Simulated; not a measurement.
Start from InSb in the zinc blende structure (space group F-43m, No. 216; a = 6.556 Å). Axes: x, y, z lie along the cube axes.

All numbers come from r2SCAN/PAW, no SOC.

Before the change:

| Item | Value |
|---|---|
| Volume per atom | 35.22 Å³ |
| Valley order | Γ 0.02 eV; L along ⟨111⟩ 0.77 eV; a point along ⟨100⟩, about 0.8 Å⁻¹ from Γ 1.48 eV |
| Pressure | 0.0 GPa |

Perturbation: biaxial strain −0.27 %, plane normal [001], relaxed out of plane (Cartesian); in-plane vectors clamped, the third vector and the atoms free.

Problem. What happens to the volume per atom, valley order and pressure?

Solution. The volume per atom drops by 0.09 Å³ (35.22 Å³ → 35.13 Å³); the valley order (the lowest conduction-band minima on the path, energy above the VBM, named in the base's zone) goes from Γ 0.02 eV; L along ⟨111⟩ 0.77 eV; a point along ⟨100⟩, about 0.8 Å⁻¹ from Γ 1.48 eV to Γ 0.03 eV; L along [111] 0.77 eV; a point along [010], about 0.8 Å⁻¹ from Γ 1.45 eV; a point along [001], about 0.8 Å⁻¹ from Γ 1.49 eV; the pressure (mean of the normal stresses, compression positive) rises from 0.0 GPa to 0.1 GPa, since the in-plane vectors are held compressed.

Spin-orbit coupling, missing from these runs, splits the top of InSb's valence band by far more than the gap of 0.02 eV, so the energies above the VBM would shift markedly with it. Whether these cells are dynamically stable was not tested. The final runs are not spin-polarised.
